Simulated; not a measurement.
```yaml
crystal:
  lattice:
    - [7.73568, 0.00016, 0.05191]
    - [3.86789, 6.69933, -0.06358]
    - [-2.71728, 0.19224, 27.50815]
  atoms:
    - { symbol: Si, position: [0.63849, 0.92683, 0.07528] }
    - { symbol: Si, position: [0.13575, 0.93120, 0.07354] }
    - { symbol: Si, position: [0.63517, 0.42530, 0.07447] }
    - { symbol: Si, position: [0.13246, 0.43078, 0.07375] }
    - { symbol: Si, position: [0.95581, 0.26531, 0.04417] }
    - { symbol: Si, position: [0.45776, 0.25805, 0.04604] }
    - { symbol: Si, position: [0.96179, 0.76275, 0.04472] }
    - { symbol: Si, position: [0.46376, 0.75884, 0.04754] }
    - { symbol: Si, position: [0.33674, 0.60024, 0.18869] }
    - { symbol: Si, position: [0.83980, 0.59493, 0.18919] }
    - { symbol: Si, position: [0.34117, 0.09783, 0.18899] }
    - { symbol: Si, position: [0.83995, 0.09761, 0.18932] }
    - { symbol: Si, position: [0.66748, 0.92731, 0.16114] }
    - { symbol: Si, position: [0.16297, 0.93378, 0.15999] }
    - { symbol: Si, position: [0.66155, 0.42930, 0.16062] }
    - { symbol: Si, position: [0.16329, 0.43038, 0.16008] }
    - { symbol: Si, position: [0.04192, 0.26759, 0.30367] }
    - { symbol: Si, position: [0.54122, 0.26842, 0.30368] }
    - { symbol: Si, position: [0.04140, 0.76866, 0.30367] }
    - { symbol: Si, position: [0.54251, 0.76711, 0.30393] }
    - { symbol: Si, position: [0.36535, 0.60132, 0.27491] }
    - { symbol: Si, position: [0.86645, 0.59977, 0.27518] }
    - { symbol: Si, position: [0.36663, 0.10001, 0.27516] }
    - { symbol: Si, position: [0.86593, 0.10084, 0.27517] }
    - { symbol: Si, position: [0.74457, 0.93805, 0.41876] }
    - { symbol: Si, position: [0.24630, 0.93913, 0.41822] }
    - { symbol: Si, position: [0.74488, 0.43465, 0.41886] }
    - { symbol: Si, position: [0.24037, 0.44112, 0.41770] }
    - { symbol: Si, position: [0.06790, 0.27082, 0.38953] }
    - { symbol: Si, position: [0.56668, 0.27060, 0.38985] }
    - { symbol: Si, position: [0.06805, 0.77350, 0.38966] }
    - { symbol: Si, position: [0.57112, 0.76819, 0.39016] }
    - { symbol: Si, position: [0.44409, 0.60959, 0.53131] }
    - { symbol: Si, position: [0.94606, 0.60568, 0.53413] }
    - { symbol: Si, position: [0.45009, 0.11038, 0.53281] }
    - { symbol: Si, position: [0.95204, 0.10312, 0.53467] }
    - { symbol: Si, position: [0.77539, 0.93765, 0.50509] }
    - { symbol: Si, position: [0.27268, 0.94313, 0.50437] }
    - { symbol: Si, position: [0.77210, 0.43723, 0.50531] }
    - { symbol: Si, position: [0.26936, 0.44160, 0.50356] }
    - { symbol: Sb, position: [0.84006, 0.35165, 0.95060] }
    - { symbol: Sb, position: [0.49978, 0.10910, 0.95589] }
    - { symbol: Sb, position: [0.09016, 0.69479, 0.95487] }
    - { symbol: Sb, position: [0.44993, 0.74926, 0.95283] }
    - { symbol: Sb, position: [0.15130, 0.34526, 0.89069] }
    - { symbol: Sb, position: [0.82981, 0.01973, 0.88922] }
    - { symbol: Sb, position: [0.45792, 0.61917, 0.62601] }
    - { symbol: Sb, position: [0.07804, 0.34870, 0.68963] }
    - { symbol: Sb, position: [0.75656, 0.02317, 0.68816] }
    - { symbol: Sb, position: [0.40808, 0.25933, 0.62295] }
    - { symbol: Sb, position: [0.06779, 0.01678, 0.62825] }
    - { symbol: Sb, position: [0.81770, 0.67364, 0.62398] }
    - { symbol: Sb, position: [0.44770, 0.34948, 0.81813] }
    - { symbol: Sb, position: [0.12076, 0.02571, 0.81837] }
    - { symbol: Sb, position: [0.79810, 0.69861, 0.81801] }
    - { symbol: Sb, position: [0.78709, 0.34272, 0.76047] }
    - { symbol: Sb, position: [0.46016, 0.01895, 0.76072] }
    - { symbol: Sb, position: [0.10975, 0.66982, 0.76084] }
```

The first 40 atoms are the substrate (Si), the rest the film (Sb).

These are PBE (plane waves to 420 eV, PAW) values and carry that method's errors. No spin–orbit coupling; the runs are not spin-polarised. Its k-point mesh 4×4×1, Fermi–Dirac width 0.05 eV.

Problem. Describe the bonding at the interfaces and give the barriers.

Solution. A periodic stack without vacuum, rhombohedral Sb (0 0 1) on silicon (1 1 1) (film strained to the substrate, started from cuts of the bulks and a machine-learned relaxation): substrate slab Si40, film Sb18, surface cells [[0, -2], [2, -2]] and [[-1, 1], [-2, -1]], film strained by +2.1 and +2.1 %, outermost planes Si/Si and Sb/Sb as cut, which need not be the usual terminations and can put a slab off its formula.
```
Quantity                                                                                    Value
--------------------------------------------------------------------------------  ---------------
interface area                                                                            51.8 Å²
period                                                                                    27.53 Å
gaps between the outermost planes at the two interfaces                           2.43 and 2.43 Å
Sb–Si contacts across the interfaces within 1.22 times the sum of covalent radii   8, mean 2.66 Å
hole barrier (PBE)                                                                        0.44 eV
electron barrier (PBE)                                                                    0.17 eV
```
